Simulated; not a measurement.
A set of related cells and their size of the site moment on Co.

Cell A: a slab of Co (hcp, P6₃/mmc) cut along (0001), 9 atoms, hexagonal cell of 2.49 Å (5.4 Å²), symmetry P-6m2, 16.1 Å thick under 16 Å of vacuum, in-plane vectors held at the crystal's; planes from bottom to top: Co × 9; all atoms within 0.5 Å of the crystal's sites, so no reconstruction; spin state with PBE: parallel moments, net moment 14.7 μB a cell, k-point mesh 21×21×1.
```xyz
9
Lattice="2.4933 0.0000 0.0000 1.2467 2.1593 0.0000 0.0000 0.0000 32.1010" Properties=species:S:1:pos:R:3 pbc="T T T"
Co     0.0000     0.0000     8.0192
Co     2.4933     1.4395     9.9786
Co     0.0000     0.0000    12.0226
Co     2.4933     1.4395    14.0295
Co     0.0000     0.0000    16.0505
Co     2.4933     1.4395    18.0715
Co     0.0000     0.0000    20.0784
Co     2.4933     1.4395    22.1224
Co     0.0000     0.0000    24.0818
```

Cell B: a slab of composition Co9 built on Co (hcp, P6₃/mmc) (0001), with 8 atoms on that crystal's sites, 9 atoms, hexagonal cell of 2.49 Å (5.4 Å²), symmetry P3m1, 16.1 Å thick under 16 Å of vacuum, in-plane vectors held at the crystal's; planes from bottom to top: Co × 9; spin state with PBE: parallel moments, net moment 14.8 μB a cell, k-point mesh 21×21×1.
```yaml
crystal:
  lattice:
    - [2.49334, 0.00000, 0.00000]
    - [1.24667, 2.15930, 0.00000]
    - [0.00000, 0.00000, 32.10103]
  atoms:
    - { symbol: Co, position: [0.00000, 0.00000, 0.24971] }
    - { symbol: Co, position: [0.66667, 0.66667, 0.31076] }
    - { symbol: Co, position: [0.00000, 0.00000, 0.37443] }
    - { symbol: Co, position: [0.66667, 0.66667, 0.43699] }
    - { symbol: Co, position: [0.00000, 0.00000, 0.49989] }
    - { symbol: Co, position: [0.66667, 0.66667, 0.56290] }
    - { symbol: Co, position: [0.00000, 0.00000, 0.62536] }
    - { symbol: Co, position: [0.66667, 0.66667, 0.68929] }
    - { symbol: Co, position: [0.33333, 0.33333, 0.75068] }
```

Computed with an electronic-structure code (plane waves, PAW), its PAW set soft_1, cutoff 420 eV, 500 eV for r2SCAN. The structures are at rest with PBE, within the held lattices; other levels are single points on them. Neutral cells; Fermi-Dirac smearing of at most 0.10 eV in the solids, energies taken to zero width. The lattices are those relaxed with PBE or held as stated, so at other levels the solids can be strained, which adds to the spread. The structures are the rest points that the relaxations reached, not proven lowest. No search over spin orders was made beyond those shown. Values are for these cell sizes. A dispersion term ran beside these levels; it doesn't touch the electrons. Spin density integrated in a sphere around each atom; mean over the atoms, with the range where they differ.

Values (μB):

```tsv
system	PBE	r2SCAN
A	1.71 (1.68 to 1.78)	1.92 (1.90 to 1.98)
B	1.72 (1.68 to 1.79)	1.93 (1.89 to 2.00)
```

With PBE the value differs by no more than 0.01 μB between the cells. With r2SCAN the value differs by no more than 0.01 μB between the cells.

The program is an electronic-structure code.
